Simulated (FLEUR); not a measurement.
## A short convergence ladder for KCl (I4mm, 2 atoms in the cell)

```
CELL_PARAMETERS angstrom
      0.00000     3.13557     3.13557
      3.13557     0.00000     3.13557
      3.13557     3.13557     0.00000
ATOMIC_POSITIONS crystal
  K  0.00797 0.00797 0.99203
  Cl 0.50000 0.50000 0.50000
```

Base method: PBE, all-electron FLAPW (FLEUR), scalar-relativistic valence.

Base settings: Kmax = 3.8 1/bohr; GmaxXC = 11.4 1/bohr; xcFunctional = pbe; jspins = 1; l_soc = F; mode = hist; fermiSmearingEnergy = 0.00073499 Htr; mesh (inpgen div1-3) = 3 3 3; inpgen gamma flag = false; Gmax = 11.4 1/bohr.

**The density cutoff**

Moved along: GmaxXC.

The second cell is the first with its lattice scaled by 0.98.

The mesh stays at the base's, so the ladder's end is converged at best in this setting alone.

Only quantities that move along the ladder and can be compared are tabulated.

```csv
Gmax,free energy less the last step's (meV/atom),energy of the compressed cell less the first (meV/atom)
7.6 1/bohr,-0.81,20.76
8.5 1/bohr,0.07,20.38
9.3 1/bohr,0.13,20.39
10.7 1/bohr,-0.04,20.27
11.4 1/bohr,0.07,20.25
12 1/bohr,0.09,20.28
13.2 1/bohr,0.00,20.32
15.2 1/bohr,0.00,20.29
```

Coarsest Gmax that holds the free energy within 0.5 meV/atom of the last step, with all finer ones: 8.5 1/bohr; the step before is off by 0.81 meV/atom.

Coarsest Gmax that holds the energy of the compressed cell less the first within 0.2 meV/atom of the last step, with all finer ones: 8.5 1/bohr; the step before is off by 0.47 meV/atom.

On the base run: the starting cell has typed, rounded lattice constants, without a prior relaxation at this level. Its lattice was rescaled by up to half a per cent. One atom was moved a little off its site on purpose. Values depend on the basis (sphere radii, cutoffs, local orbitals), which need not be converged.
